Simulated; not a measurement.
Consider the energy of configuration A over configuration B. The value is E(A) − E(B).

Cell A: a slab of composition Bi16Si80Ge2 built on Si (diamond, Fd-3m) (100), with 64 atoms on that crystal's sites, 98 atoms, square cell of 15.47 Å (239.4 Å²), symmetry Pm within 0.02 Å, 9.2 Å thick under 17 Å of vacuum, in-plane vectors held at the crystal's; planes from bottom to top: Si8 × 2 | Si16 × 4 | Ge2 | Bi14 | Bi2, its two faces unlike (dipole correction applied); foreign atoms: two times Bi bound to 2 Si at 2.67–2.71 Å; two times Bi bound to 2 Si at 2.67–2.69 Å; Ge2Bi4 bound to Si through its Ge and also through Bi, the latter to 2 Si at 2.66–2.70 Å; six times Bi bound to 2 Si at 2.67–2.68 Å; two times Bi bound to 2 Si at 2.68 Å; spin state with PBE: run without spin, k-point mesh 3×3×1.
```xyz
98
Lattice="15.4715 0.0000 0.0000 0.0000 15.4715 0.0000 0.0000 0.0000 25.8087" Properties=species:S:1:pos:R:3 pbc="T T T"
Si    -0.2058     0.6807     7.7575
Si     1.6121    -0.0015     9.1187
Si     2.1565     1.9339    10.4684
Si     0.2363     1.9339    11.9701
Si     0.1869     0.0366    13.3315
Bi     2.0917     0.3388    15.2309
Si    -0.2058     3.1871     7.7575
Si     1.6121     3.8694     9.1187
Si     1.9282     5.7957    10.5139
Si     0.0264     5.8235    11.9903
Si     0.1869     3.8312    13.3315
Bi     2.0917     3.5291    15.2309
Si     0.1665     8.5027     8.5162
Si     2.2586     7.7238     9.1123
Si     1.5932     9.6697    10.4575
Si    -0.1753     9.6697    12.0027
Si    -0.0725     7.7815    13.3464
Bi     1.8644     8.0807    15.1587
Si     0.1665    10.8366     8.5162
Si     2.2586    11.6156     9.1123
Si     1.9282    13.5436    10.5139
Si     0.0264    13.5158    11.9903
Si    -0.0725    11.5578    13.3464
Bi     1.8644    11.2587    15.1587
Si     3.7112     0.7702     8.5036
Si     5.8442     0.1062     9.2622
Si     5.9808     1.9339    10.7483
Si     3.9621     1.9339    11.9548
Si     3.9302     0.0466    13.3206
Ge     6.0019     0.6474    14.3473
Si     3.7112     3.0977     8.5036
Si     5.8442     3.7616     9.2622
Si     5.7815     5.8084    10.4954
Si     3.8594     5.7767    11.9382
Si     3.9302     3.8213    13.3206
Ge     6.0019     3.2204    14.3473
Si     4.0025     8.4066     7.6683
Si     5.7574     7.8158     9.2021
Si     5.6223     9.6697    10.6404
Si     3.6161     9.6697    11.8357
Si     3.7036     7.7895    13.2208
Bi     5.6622     8.0989    15.0208
Si     4.0025    10.9327     7.6683
Si     5.7574    11.5235     9.2021
Si     5.7815    13.5309    10.4954
Si     3.8594    13.5627    11.9382
Si     3.7036    11.5499    13.2208
Bi     5.6622    11.2404    15.0208
Si     7.5786     0.6786     7.6882
Si     9.3417    -0.0095     9.0953
Si    10.0623     1.9339    10.4287
Si     8.0915     1.9339    11.8655
Si     7.9625    -0.0285    13.1786
Bi     9.6628    -0.5851    15.1503
Si     7.5786     3.1893     7.6882
Si     9.3417     3.8773     9.0953
Si     9.6789     5.8162    10.4719
Si     7.7269     5.8599    11.8638
Si     7.9625     3.8964    13.1786
Bi     9.6628     4.4530    15.1503
Si     7.8931     8.5027     8.4669
Si     9.9959     7.7412     9.0755
Si     9.3625     9.6697    10.4341
Si     7.5682     9.6697    11.9470
Si     7.6564     7.7753    13.2782
Bi     9.5594     8.0623    15.1338
Si     7.8931    10.8366     8.4669
Si     9.9959    11.5981     9.0755
Si     9.6789    13.5231    10.4719
Si     7.7269    13.4795    11.8638
Si     7.6564    11.5640    13.2782
Bi     9.5594    11.2771    15.1338
Si    11.4475     0.7648     8.5422
Si    13.5707     0.1160     9.3641
Si    13.6600     1.9339    10.8593
Si    11.6742     1.9339    12.1302
Si    11.6364    -0.0293    13.3952
Bi    13.6647     0.3487    15.1105
Si    11.4475     3.1030     8.5422
Si    13.5707     3.7518     9.3641
Si    13.5547     5.8050    10.5782
Si    11.5963     5.7847    11.9373
Si    11.6364     3.8972    13.3952
Bi    13.6647     3.5191    15.1105
Si    11.7977     8.4047     7.6885
Si    13.5158     7.8074     9.2690
Si    13.3562     9.6697    10.6928
Si    11.3444     9.6697    11.8663
Si    11.4398     7.7832    13.2380
Bi    13.3789     8.0866    15.0650
Si    11.7977    10.9346     7.6885
Si    13.5158    11.5320     9.2690
Si    13.5547    13.5344    10.5782
Si    11.5963    13.5547    11.9373
Si    11.4398    11.5561    13.2380
Bi    13.3789    11.2527    15.0650
Bi     6.2881     1.9339    16.7992
Bi     9.3351     1.9339    16.8623
```

Cell B: a slab of composition Bi16Si80Ge2 built on Si (diamond, Fd-3m) (100), with 64 atoms on that crystal's sites, 98 atoms, square cell of 15.47 Å (239.4 Å²), symmetry Pmm2 within 0.02 Å, 8.3 Å thick under 17 Å of vacuum, in-plane vectors held at the crystal's; planes from bottom to top: Si16 × 5 | Bi16 | Ge2, its two faces unlike (dipole correction applied); foreign atoms: eight times Bi bound to 2 Si at 2.68 Å; Ge2Bi4 bound through Bi to 2 Si at 2.68 Å; four times Bi bound to 2 Si at 2.67 Å; spin state with PBE: run without spin, k-point mesh 3×3×1.
```
CELL_PARAMETERS angstrom
     15.47147     0.00000     0.00000
      0.00000    15.47147     0.00000
      0.00000     0.00000    25.30507
ATOMIC_POSITIONS crystal
  Si 0.00000 0.05065 0.32232
  Si 0.12519 0.00603 0.36523
  Si 0.12829 0.12500 0.42456
  Si 0.00000 0.12500 0.47399
  Si 0.00000 0.00221 0.52668
  Bi 0.12618 0.02283 0.59846
  Si 0.00000 0.19935 0.32232
  Si 0.12519 0.24397 0.36523
  Si 0.12374 0.37529 0.41398
  Si 0.00000 0.37498 0.47175
  Si 0.00000 0.24779 0.52668
  Bi 0.12618 0.22717 0.59846
  Si 0.00000 0.54999 0.31876
  Si 0.12456 0.50321 0.36145
  Si 0.12507 0.62500 0.41823
  Si 0.00000 0.62500 0.47024
  Si 0.00000 0.50361 0.52429
  Bi 0.12595 0.52293 0.59597
  Si 0.00000 0.70001 0.31876
  Si 0.12456 0.74679 0.36145
  Si 0.12374 0.87471 0.41398
  Si 0.00000 0.87502 0.47175
  Si 0.00000 0.74639 0.52429
  Bi 0.12595 0.72707 0.59597
  Si 0.25035 0.05048 0.32180
  Si 0.37520 0.00582 0.36491
  Si 0.37943 0.12500 0.42425
  Si 0.25576 0.12500 0.47666
  Si 0.25133 0.99786 0.52658
  Bi 0.37541 0.96232 0.59757
  Si 0.25035 0.19952 0.32180
  Si 0.37520 0.24418 0.36491
  Si 0.37344 0.37644 0.41240
  Si 0.24834 0.37552 0.46958
  Si 0.25133 0.25214 0.52658
  Bi 0.37541 0.28768 0.59757
  Si 0.24864 0.54992 0.31788
  Si 0.37442 0.50355 0.35948
  Si 0.37509 0.62500 0.41659
  Si 0.25102 0.62500 0.46965
  Si 0.24970 0.50255 0.52290
  Bi 0.37605 0.51535 0.59417
  Si 0.24864 0.70008 0.31788
  Si 0.37442 0.74645 0.35948
  Si 0.37344 0.87356 0.41240
  Si 0.24834 0.87448 0.46958
  Si 0.24970 0.74745 0.52290
  Bi 0.37605 0.73465 0.59417
  Si 0.50000 0.05015 0.32119
  Si 0.62480 0.00582 0.36491
  Si 0.62057 0.12500 0.42425
  Si 0.50000 0.12500 0.48132
  Si 0.50000 0.99036 0.52602
  Bi 0.62459 0.96232 0.59757
  Si 0.50000 0.19985 0.32119
  Si 0.62480 0.24418 0.36491
  Si 0.62656 0.37644 0.41240
  Si 0.50000 0.37717 0.46629
  Si 0.50000 0.25964 0.52602
  Bi 0.62459 0.28768 0.59757
  Si 0.50000 0.54965 0.31699
  Si 0.62558 0.50355 0.35948
  Si 0.62491 0.62500 0.41659
  Si 0.50000 0.62500 0.46900
  Si 0.50000 0.50172 0.52133
  Bi 0.62395 0.51535 0.59417
  Si 0.50000 0.70035 0.31699
  Si 0.62558 0.74645 0.35948
  Si 0.62656 0.87356 0.41240
  Si 0.50000 0.87283 0.46629
  Si 0.50000 0.74828 0.52133
  Bi 0.62395 0.73465 0.59417
  Si 0.74965 0.05048 0.32180
  Si 0.87481 0.00603 0.36523
  Si 0.87171 0.12500 0.42456
  Si 0.74424 0.12500 0.47666
  Si 0.74867 0.99786 0.52658
  Bi 0.87382 0.02283 0.59846
  Si 0.74965 0.19952 0.32180
  Si 0.87481 0.24397 0.36523
  Si 0.87626 0.37529 0.41398
  Si 0.75166 0.37552 0.46958
  Si 0.74867 0.25214 0.52658
  Bi 0.87382 0.22717 0.59846
  Si 0.75136 0.54992 0.31788
  Si 0.87544 0.50321 0.36145
  Si 0.87493 0.62500 0.41823
  Si 0.74898 0.62500 0.46965
  Si 0.75030 0.50255 0.52290
  Bi 0.87405 0.52293 0.59597
  Si 0.75136 0.70008 0.31788
  Si 0.87544 0.74679 0.36145
  Si 0.87626 0.87471 0.41398
  Si 0.75166 0.87448 0.46958
  Si 0.75030 0.74745 0.52290
  Bi 0.87405 0.72707 0.59597
  Ge 0.42051 0.12500 0.64673
  Ge 0.57949 0.12500 0.64673
```

Computed with an electronic-structure code (plane waves, PAW), the program's default PAW set, cutoff 420 eV, 500 eV for r2SCAN. The structures are at rest with PBE, within the held lattices; other levels are single points on them. Neutral cells; Fermi-Dirac smearing of at most 0.10 eV in the solids, energies taken to zero width. The lattices are those relaxed with PBE or held as stated, so at other levels the solids can be strained, which adds to the spread. Larger cells are relaxed from a start prepared with the learned potential CHGNet, on a coarser mesh till forces fall under 0.03 eV/Å, which some starts already meet. A dispersion term (D3(BJ), or D4 for r2SCAN) was computed beside these levels and is taken off wherever the name lacks it. No zero-point or thermal terms. The structures are the rest points that the relaxations reached, not proven lowest. The runs are scalar-relativistic, without spin-orbit coupling. The bottom faces are bare Si with dimers, and they differ: in A the dimers lie alternately higher and lower by about 0.8 Å, in B they are nearly level. The value thus holds this change of the bottom face as well as the exchange of Ge and Bi on the top. No correction for cell size. Cell A has symmetry Pm within 0.02 Å and got no random move, so less symmetric positions, which may lie lower, weren't tried. Cell B has symmetry Pmm2 within 0.02 Å and got no random move, so less symmetric positions, which may lie lower, weren't tried.

Question: What is the computed value (PBE)?

Answer: -1.64 eV for A less B, so A lies lower.

Question: How does the value move with the functional?

Answer: 
```tsv
Level	value (eV)	less PBE
r2SCAN	-1.48	0.16
```

The levels shown span 0.16 eV, from PBE (-1.64) to r2SCAN (-1.48).

The program is a first-principles code.
